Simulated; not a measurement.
## MoSi2: response to strain

Start from MoSi2 (space group I4/mmm, No. 139; relaxed with 0.1 eV smearing).

```yaml
crystal:
  lattice:
    - [-1.60839, 1.60839, 3.93729]
    - [1.60839, -1.60839, 3.93729]
    - [1.60839, 1.60839, -3.93729]
  atoms:
    - { symbol: Si, position: [0.66492, 0.66492, 0.00000] }
    - { symbol: Si, position: [0.33508, 0.33508, 0.00000] }
    - { symbol: Mo, position: [0.00000, 0.00000, 0.00000] }
```

Cartesian axes are those of the cell as printed.

Strains are applied to the cell and any free atomic positions relax.

Level of theory: PBE (plane waves to 420 eV, PAW, without spin-orbit coupling).

Notes on the quantities. energy relative to the base: free energy F; pressure: mean of the normal stresses, compression positive.

| change | energy relative to the base | volume per atom | pressure |
|---|---|---|---|
| base | 0 meV/atom | 13.58 Å³ | 0.0 GPa |
| uniaxial strain ε_xx = −3.00 % | +16 meV/atom | 13.17 Å³ | 6.5 GPa |
| uniaxial strain ε_xx = −2.50 % | +11 meV/atom | 13.24 Å³ | 5.3 GPa |
| uniaxial strain ε_xx = −1.50 % | +3.8 meV/atom | 13.38 Å³ | 3.1 GPa |
| uniaxial strain ε_xx = −0.50 % | +0.4 meV/atom | 13.51 Å³ | 1.0 GPa |
| uniaxial strain ε_xx = +0.50 % | +0.4 meV/atom | 13.65 Å³ | -1.0 GPa |
| uniaxial strain ε_xx = +1.00 % | +1.6 meV/atom | 13.72 Å³ | -1.9 GPa |
| uniaxial strain ε_xx = +1.50 % | [?] | 13.78 Å³ | [?] |
| uniaxial strain ε_xx = +2.00 % | +6.4 meV/atom | 13.85 Å³ | -3.7 GPa |
| uniaxial strain ε_xx = +3.00 % | +14 meV/atom | 13.99 Å³ | -5.4 GPa |

Question: Some entries are withheld; estimate them.

Answer: 
- uniaxial strain ε_xx = +1.50 %, energy relative to the base: +3.6 meV/atom
- uniaxial strain ε_xx = +1.50 %, pressure: -2.8 GPa

Stability against distortions was not tested. All final runs are without spin polarisation.

The program is an electronic-structure code.
